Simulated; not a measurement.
This concerns the formation energy of BaO (rock salt, Fm-3m) from the elements. Reaction: Ba (bcc) + 1/2 O2 (gas) → BaO (rock salt). The sign is products less reactants. The value is per atom of the solid.

BaO (rock salt, Fm-3m), 2 atoms in the cell. Conventional cell: a = 5.573 Å, b = 5.573 Å, c = 5.573 Å, α = 90.00°, β = 90.00°, γ = 90.00°.

The program with PAW potentials; structures come from PBE relaxations, nuclei static, no net charge. The program runs with its PAW set soft_1. Other levels take these structures. HSE06 runs on coarser k-point meshes, mended by the PBE difference between the two meshes. Some cells are metallic or hold partly filled levels, where a hybrid on a coarse mesh is less sure. The lattices are those relaxed with PBE, so at other levels the solids can be strained, which adds to the spread. A dispersion term (D3(BJ), or D4 for r2SCAN) was computed beside these levels and is taken off wherever the name lacks it. Space groups of crystals are read within 0.01 Å. Spin-orbit coupling is left out.

Measured enthalpy at 298 K, from tabulated formation enthalpies: -2.84 eV/atom (as tabulated in Friedrich and co-workers, 2018, arXiv:1811.08952). It holds thermal and zero-point parts that the computed values lack, which would shift all levels alike, taken here as about 0.04 eV/atom at most.

Task: How far does each level (PBE, LDA, PBEsol, RPBE, r2SCAN, HSE06) fall from the measured value, and which comes closest?

Result: 
| Method | computed (eV/atom) | computed less measured |
|---|---|---|
| LDA | -2.83 | 0.01 |
| r2SCAN | -2.76 | 0.08 |
| PBEsol | -2.59 | 0.25 |
| HSE06 | -2.56 | 0.28 |
| PBE | -2.52 | 0.32 |
| RPBE | -2.36 | 0.48 |

LDA comes closest here; RPBE misses by 0.48 eV/atom.
